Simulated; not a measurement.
**MoSe2 under a change: biaxial strain +2.08 %, plane normal [001], relaxed out of plane**

Base system: MoSe2 in the 2H-MoS2 type structure (space group P6_3/mmc, No. 194; a = 3.305 Å, c = 13.091 Å; layered, stacked along the Cartesian z axis). Axes: x lies along a and z along c of the hexagonal cell.

One thing is altered: biaxial strain +2.08 %, plane normal [001], relaxed out of plane (Cartesian); in-plane vectors clamped, the third vector and the atoms free.

Computed with r2SCAN+rVV10/PAW, no SOC, earlier PAW set. Γ-centred 11×11×3 mesh, Fermi–Dirac width 0.05 eV.

```csv
quantity,base,changed,shift
space group,P6_3/mmc (No. 194),P6_3/mmc (No. 194),–
"pressure (mean of the normal stresses, compression positive)",0.00 GPa,-2.92 GPa,-2.92 GPa
band gap (an upper bound: an edge found on the path is not a true extremum; the changed cell),0.98 eV,0.77 eV,-0.21 eV
out-of-plane strain,–,-0.99 %,–
ratio −ε⊥/ε∥,–,0.48,–
mean in-plane stress (compression positive),–,-4.4 GPa,–
```

Final structure (turned so that z lies along the plane normal):

```xyz
6
Lattice="3.3737 0.0000 0.0000 1.6868 2.9217 0.0000 0.0000 0.0000 12.9612" Properties=species:S:1:pos:R:3 pbc="T T T"
Mo     1.6868     0.9739     3.2403
Mo     3.3737     1.9478     9.7209
Se     1.6868     0.9739     8.0865
Se     3.3737     1.9478     1.6059
Se     3.3737     1.9478     4.8747
Se     1.6868     0.9739    11.3553
```

No phonon test of stability was made.
